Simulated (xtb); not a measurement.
xtb 6.7.1, GFN2-xTB: Mn(acac)(k2OAc)(tmeda), charge 0, multiplicity 6, 46 atoms. The geometry is a generated start, not checked to be a minimum at this level.

```yaml
method: GFN2-xTB
"--acc": 1 (default)
"--etemp (K)": 300 (default)
detailed input (--input): "none: ANC optimiser, Lindh (1995) Hessian, microcycle=20, maxdispl=1.0, hlow=0.01 (default)"
basis_functions: 112
valence_electrons: 119
```

Charge 0 and multiplicity 6 are set for this test and not shown to be the ground state. GFN-xTB has no spin term: --uhf 5 sets the occupations alone.

The structure is relaxed from this start with --opt LEVEL for the levels crude, sloppy, loose, lax, normal, tight, vtight, extreme, once each. Up to the end of the extreme run atoms move by at most 0.99 Å along an axis.

Q: Which level is enough to come within 20 meV of the tightest end point?

A: normal: 40 cycles against 68, ending 1.7 meV above.

| level | cycles | energy above the extreme run (meV) | gradient norm (eV/Å) |
|---|---|---|---|
| crude | 1 | 32 | 0.068 |
| sloppy | 1 | 32 | 0.068 |
| loose | 1 | 32 | 0.068 |
| lax | 1 | 32 | 0.068 |
| normal | 40 | 1.7 | 0.037 |
| tight | 58 | 0.040 | 0.0097 |
| vtight | 60 | 0.032 | 0.0087 |
| extreme | 68 | — | 0.0021 |
